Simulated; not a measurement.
How the enthalpy of formation of SnS₂ (model structure, started from the fluorite type, Fm-3m, No. 225, 3 atoms in the cell) moves with the method

No measured value is used here.

```
level (code)         value (eV/atom)
-------------------  ---------------
PBE                     [?]
PBEsol                0.094
PBE-D3(BJ)            0.076
```

Q: Some entries are withheld; supply them.

A: 
- PBE, value (eV/atom): 0.147

Density-functional levels without +SOC have no spin–orbit coupling, which shifts binding energies of heavy elements. Each level is taken at its own relaxed cell. The program's density-functional and Hartree–Fock values are scalar-relativistic unless marked +SOC, with PAW data made under PBE.

A model structure was made by putting elements into a prototype or built by hand; it is no filed structure, need not be a known phase, and can be a saddle point held by its symmetry.
